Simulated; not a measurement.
Phonon-limited resistivity of PdBi (P6_3/mmc) against temperature in μΩ·cm, PBEsol, DFPT electron-phonon coupling, linearised Boltzmann equation, harmonic crystal at a fixed cell. x, y and z are the axes of this cell:
```yaml
crystal:
  lattice:
    - [4.25759, 0.00000, 0.00000]
    - [-2.12880, 3.68718, 0.00000]
    - [0.00000, 0.00000, 5.62501]
  atoms:
    - { symbol: Bi, position: [0.33333, 0.66667, 0.25000] }
    - { symbol: Bi, position: [0.66667, 0.33333, 0.75000] }
    - { symbol: Pd, position: [0.00000, 0.00000, 0.50000] }
    - { symbol: Pd, position: [0.00000, 0.00000, 0.00000] }
```

```csv
T,"ρ (x, y)",ρ (z)
50 K,1.19,1.46
77 K,2.3,2.9
100 K,3.2,4.0
150 K,…,6.5
200 K,7.0,8.9
250 K,8.9,11.2
273 K,9.8,12.3
300 K,…,13.6
350 K,12.6,…
400 K,14.4,18.2
```

Question: What belongs in the gaps?

Answer: 
- 150 K, ρ (x, y): 5.2
- 300 K, ρ (x, y): 10.8
- 350 K, ρ (z): 15.9

A metal at this level (no band gap). Only scattering by harmonic phonons is included (no impurities, grain boundaries, electron-electron scattering or thermal expansion). Spin-orbit coupling is left out, which matters with elements this heavy. The squared frequency of the phonon mode least converged on the k mesh is uncertain by about 12 %. The run warned that the eigensolver left some states short of its tolerance. Halving the electron mesh (24x24x16) moves the resistivity by up to 7 %. Smearing 0.20 eV; phonons on a 4x4x3 q mesh, which this run doesn't test and which matters most at low temperature.

Formula and space group known from diffraction (Crystallography Open Database), not checked to be the room-temperature form: PdBi (P6_3/mmc).
